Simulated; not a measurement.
Pressure series in PbTiO3

Base system: PbTiO3 in the cubic perovskite structure (space group Pm-3m, No. 221; a = 3.967 Å).

Cell and atoms are relaxed at each pressure.

The values are results of PBE, PAW, 420 eV (no spin-orbit coupling), earlier PAW set, not measurements.

```csv
change,volume per atom,width of the top valence band
base,12.48 Å³,1.20 eV
pressure −2 GPa,12.63 Å³,1.16 eV
pressure −1 GPa,12.55 Å³,1.18 eV
pressure 0.9 GPa,?,1.21 eV
pressure 4.5 GPa,12.18 Å³,1.28 eV
pressure 9 GPa,11.91 Å³,1.35 eV
pressure 15 GPa,11.60 Å³,1.44 eV
pressure 22.5 GPa,11.26 Å³,1.54 eV
pressure 30 GPa,10.96 Å³,1.64 eV
```

Task: What belongs in the blanks?

Result: 
- pressure 0.9 GPa, volume per atom: 12.42 Å³

Spin-orbit coupling, missing from the scalar runs, can matter with Pb. The levels and masses belong to the bands next to the band gap. Load acts through the strain it causes; cell and atoms are relaxed under it. Stability against distortions was not tested. No other phases were tried under pressure. All final runs are without spin polarisation. Many cubic perovskites are stable only at high temperature; tilts and polar distortions were not tested. This is not the structure that PbTiO3 has at room temperature and ambient pressure.
